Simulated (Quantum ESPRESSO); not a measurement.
# Worked example: self-consistent single point of CaBr₂ (P2, 6 atoms in the cell) in Quantum ESPRESSO

Level of theory: PBEsol, GBRV 1.5 ultrasoft (PBESOL) pseudopotentials (plane waves; Quantum ESPRESSO).

Input:

```fortran
&control
  calculation = 'scf',
  prefix = 'run',
  outdir = './tmp',
  pseudo_dir = './',
  tprnfor = .true.,
  tstress = .true.,
/
&system
  ibrav = -12,
  celldm(1) = 12.6389513044,
  celldm(2) = 0.656016488630,
  celldm(3) = 1.037650086084,
  celldm(5) = 0.000000000000,
  nat = 6,
  ntyp = 2,
  ecutwfc = 40,
  ecutrho = 200,
  occupations = 'fixed',
  nbnd = 30,
/
&electrons
  conv_thr = 1.0d-9,
/
ATOMIC_SPECIES
Ca    40.0780  ca_pbesol_v1.uspp.F.UPF
Br    79.9040  br_pbesol_v1.4.uspp.F.UPF
ATOMIC_POSITIONS alat
Ca    0.0000000000    0.0074759639    0.0000000000
Ca    0.5000000000    0.3280082443   -0.5188250430
Br    0.2754500000    0.0000000000   -0.3397992737
Br    0.7245500000    0.0000000000   -0.6978508124
Br    0.7754500000    0.3280082443   -0.1790257694
Br    0.2245500000    0.3280082443   -0.8586243167
K_POINTS automatic
2 3 2  0 0 0
```

Output (repeated stretches shortened):

```
     G-vector sticks info
     --------------------
     sticks:   dense  smooth     PW     G-vecs:    dense   smooth      PW
     Sum        1661    1339    379                65595    47039    7147

     bravais-lattice index     =          -12
     lattice parameter (alat)  =      12.6390  a.u.
     unit-cell volume          =    1374.3546 (a.u.)^3
     number of atoms/cell      =            6
     number of atomic types    =            2
     number of electrons       =        48.00
     number of Kohn-Sham states=           30
     kinetic-energy cutoff     =      40.0000  Ry
     charge density cutoff     =     200.0000  Ry
     scf convergence threshold =      1.0E-09
     mixing beta               =       0.7000
     number of iterations used =            8  plain     mixing
     Exchange-correlation= SLA  PW   PSX  PSC
                           (   1   4  10   8   0   0   0)

     crystal axes: (cart. coord. in units of alat)
               a(1) = (   1.000000   0.000000   0.000000 )
               a(2) = (   0.000000   0.656016   0.000000 )
               a(3) = (   0.000000   0.000000   1.037650 )

     reciprocal axes: (cart. coord. in units 2 pi/alat)
               b(1) = (  1.000000  0.000000  0.000000 )
               b(2) = (  0.000000  1.524352  0.000000 )
               b(3) = (  0.000000  0.000000  0.963716 )

     ./ca_pbesol_v1.uspp.F.UPF
     Pseudo is Ultrasoft + core correction, Zval = 10.0
     Using radial grid of  845 points,  6 beta functions with:
     Q(r) pseudized with  8 coefficients,  rinner =    1.500   1.500   1.500
                                                       1.500   1.500

     ./br_pbesol_v1.4.uspp.F.UPF
     Pseudo is Ultrasoft + core correction, Zval =  7.0
     Using radial grid of  879 points,  6 beta functions with:
     Q(r) pseudized with  8 coefficients,  rinner =    1.200   1.200   1.200
                                                       1.200   1.200

     atomic species   valence    mass     pseudopotential
     Ca               10.00    40.07800     Ca( 1.00)
     Br                7.00    79.90400     Br( 1.00)

      2 Sym. Ops. (no inversion) found

   Cartesian axes

     site n.     atom                  positions (alat units)
         1        Ca     tau(   1) = (   0.0000000   0.0074760   0.0000000  )
         2        Ca     tau(   2) = (   0.5000000   0.3280082  -0.5188250  )
         3        Br     tau(   3) = (   0.2754500   0.0000000  -0.3397993  )
         4        Br     tau(   4) = (   0.7245500   0.0000000  -0.6978508  )
         5        Br     tau(   5) = (   0.7754500   0.3280082  -0.1790258  )
         6        Br     tau(   6) = (   0.2245500   0.3280082  -0.8586243  )

     number of k points=     8
                       cart. coord. in units 2pi/alat
        k(    1) = (   0.0000000   0.0000000   0.0000000), wk =   0.1666667
        k(    2) = (   0.0000000   0.0000000  -0.4818580), wk =   0.1666667
        k(    3) = (   0.0000000   0.5081173   0.0000000), wk =   0.3333333
   [... 5 lines left out ...]

     Dense  grid:    65595 G-vectors     FFT dimensions: (  60,  40,  60)

     Smooth grid:    47039 G-vectors     FFT dimensions: (  54,  36,  54)

     Initial potential from superposition of free atoms

     starting charge      47.9896, renormalised to      48.0000

     Self-consistent Calculation

     iteration #  1     ecut=    40.00 Ry     beta= 0.70
     Davidson diagonalization with overlap
     ethr =  1.00E-02,  avg # of iterations =  1.6

     Threshold (ethr) on eigenvalues was too large:
     Diagonalizing with lowered threshold

     Davidson diagonalization with overlap
     ethr =  1.82E-04,  avg # of iterations =  6.0

     total energy              =    -312.60611357 Ry
     estimated scf accuracy    <       0.07432029 Ry

     iteration #  2     ecut=    40.00 Ry     beta= 0.70
     Davidson diagonalization with overlap
     ethr =  1.55E-04,  avg # of iterations =  2.0

     total energy              =    -312.62467305 Ry
     estimated scf accuracy    <       0.00880127 Ry

     iteration #  3     ecut=    40.00 Ry     beta= 0.70
     Davidson diagonalization with overlap
     ethr =  1.83E-05,  avg # of iterations =  7.4

     total energy              =    -312.62674428 Ry
     estimated scf accuracy    <       0.00067335 Ry

   [... 7 blocks of this kind left out ...]

     iteration # 11     ecut=    40.00 Ry     beta= 0.70
     Davidson diagonalization with overlap
     ethr =  1.43E-10,  avg # of iterations =  7.6

     total energy              =    -312.62777749 Ry
     estimated scf accuracy    <          5.5E-09 Ry

     iteration # 12     ecut=    40.00 Ry     beta= 0.70
     Davidson diagonalization with overlap
     ethr =  1.15E-11,  avg # of iterations =  7.9

     End of self-consistent calculation

          k = 0.0000 0.0000 0.0000 (  5895 PWs)   bands (ev):

   -37.2808 -37.2774 -18.3874 -18.3857 -18.3640 -18.3625 -18.3516 -18.3480
   -11.3690 -11.0296 -10.9742 -10.9663  -1.0408   0.0672   0.0678   0.2615
     0.5825   0.6421   0.6879   0.7136   1.4176   1.6889   1.7039   1.8289
     6.2531   6.2862   6.7504   7.1574   7.2261   7.2877

          k = 0.0000 0.0000-0.4819 (  5914 PWs)   bands (ev):

   -37.2808 -37.2775 -18.3784 -18.3757 -18.3746 -18.3713 -18.3509 -18.3486
   -11.2024 -11.2019 -10.9728 -10.9720  -0.4471  -0.4471   0.4939   0.5005
     0.6334   0.6381   0.6922   0.6928   1.0675   1.0694   1.5466   1.5474
     6.6802   6.6851   7.4169   7.4179   7.4925   7.4943

   [... 6 blocks of this kind left out ...]

     highest occupied, lowest unoccupied level (ev):     1.8289    6.2531

!    total energy              =    -312.62777750 Ry
     estimated scf accuracy    <          9.5E-10 Ry

     The total energy is the sum of the following terms:
     one-electron contribution =    -103.11906681 Ry
     hartree contribution      =      64.21444011 Ry
     xc contribution           =    -102.31556787 Ry
     ewald contribution        =    -171.40758293 Ry

     convergence has been achieved in  12 iterations

     Forces acting on atoms (cartesian axes, Ry/au):

     atom    1 type  1   force =     0.00000000   -0.00595399    0.00000000
     atom    2 type  1   force =     0.00000000   -0.00015396    0.00000000
     atom    3 type  2   force =     0.00248730    0.00012530   -0.00157654
     atom    4 type  2   force =    -0.00248730    0.00012530    0.00157654
     atom    5 type  2   force =     0.00226860    0.00292867    0.00141120
     atom    6 type  2   force =    -0.00226860    0.00292867   -0.00141120

     Total force =     0.009180     Total SCF correction =     0.000008

          total   stress  (Ry/bohr**3)                   (kbar)     P=      -13.11
  -0.00008634   0.00000000   0.00000091          -12.70        0.00        0.13
   0.00000000  -0.00009728   0.00000000            0.00      -14.31        0.00
   0.00000091   0.00000000  -0.00008378            0.13        0.00      -12.32

   JOB DONE.
```

The run converged in 12 iterations.

The starting cell comes from a database of computed structures (which also holds hypothetical and non-ambient phases and stackings), without a prior relaxation at this level. Its lattice was rescaled by up to half a per cent. One atom was moved a little off its site on purpose.

Cost on one core of a shared machine: roughly 70 s.
